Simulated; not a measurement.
Time series of an NVE run of Be2C (antifluorite type), cell Be64C32, started from the crystal [in the run: it stayed crystalline; density 2.21 g/cm³, volume +10 % from the start crystal's]. The numbers are results of PBE (plane waves, PAW), not measurements. Free energies are counted from the first row's. On the run's last frame a denser k-mesh moved the forces by 0.074 eV/Å rms, the static pressure by -0.42 GPa and the free energy by -29 meV/atom, which is about how far such values are converged.

```tsv
t (fs)	F − F0 (eV)	E_kin (eV)	P (GPa)
0.0	0.000	25.741	1.50
78.0	0.936	24.806	2.04
156.0	1.716	24.037	1.43
234.0	-4.862	30.594	-1.43
312.0	-2.369	28.117	0.92
390.0	-0.023	25.774	1.01
468.0	-0.575	26.328	1.53
546.0	1.816	23.936	1.80
624.0	0.696	25.056	1.81
702.0	0.770	24.983	1.21
780.0	-1.242	26.985	1.23
858.0	-2.144	27.893	0.40
936.0	1.682	24.073	1.48
1014.0	-1.929	27.666	0.75
1092.0	-0.818	26.566	1.59
1170.0	0.079	25.672	0.57
1248.0	-2.004	27.749	0.47
1326.0	-1.087	26.830	1.49
1404.0	0.226	25.522	1.75
1482.0	-0.615	26.360	1.22
1560.0	0.468	25.277	0.00
1638.0	0.957	24.798	1.35
1716.0	-0.854	26.596	0.80
1794.0	0.115	25.628	0.62
1872.0	-0.080	25.827	0.61
1950.0	-1.988	27.728	0.92
2028.0	-2.984	28.724	-0.26
2106.0	-1.518	27.261	1.50
2184.0	-1.370	27.109	2.02
2262.0	-1.865	27.609	-0.21
2340.0	-2.752	28.494	0.60
2418.0	-0.160	25.901	1.60
2496.0	0.063	25.686	0.88
2574.0	-0.666	26.419	1.22
2652.0	-0.471	26.217	1.20
```

Q: Estimate the mean temperature and pressure of the run and judge its energy conservation.

A: With 3N − 3 = 285 degrees of freedom, T = 2⟨E_kin⟩/((3N − 3)k_B) = 2150 ± 4 K over all steps; mean pressure 0.99 ± 0.09 GPa; F + E_kin drifts by 0.00 meV/atom per ps, negligible against the kinetic energy.
